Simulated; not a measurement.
Start from HfS2 in the CdI2 type structure (space group P-3m1, No. 164; a = 3.5475 Å, c = 5.5768 Å; layered, stacked along the Cartesian z axis). Axes: x lies along a and z along c of the hexagonal cell.

All numbers come from DFT with PBEsol-D3(BJ), PAW potentials and a 420 eV plane-wave cutoff, without spin-orbit coupling.

Base values:

| Property | Result |
|---|---|
| Gap character | indirect, Γ → L |
| Band gap | 0.45 eV |
| Hole mass | 0.18 mₑ along c, 3.0 mₑ across (at Γ) |

Perturbation: the cell is compressed by 1.50 % along z with no lateral relaxation; the atoms relax in the strained cell.

Q: Predict the new gap character, band gap, hole mass and stress.

A: The gap character stays indirect, Γ → L; the band gap shrinks by 0.095 eV (0.45 eV → 0.35 eV); the hole mass becomes 0.17 mₑ along z, 1.7 mₑ across (at Γ) (base: 0.18 mₑ along c, 3.0 mₑ across (at Γ)); the stress (xx, yy, zz, yz, xz, xy; compression positive) comes out as (0.21, 0.21, 1.11, 0.00, 0.00, 0.00) GPa.

With Hf present, leaving out spin-orbit coupling can change the band edges. Effective masses come from finite differences of ±0.01 Å⁻¹. Whether these cells are dynamically stable was not tested.
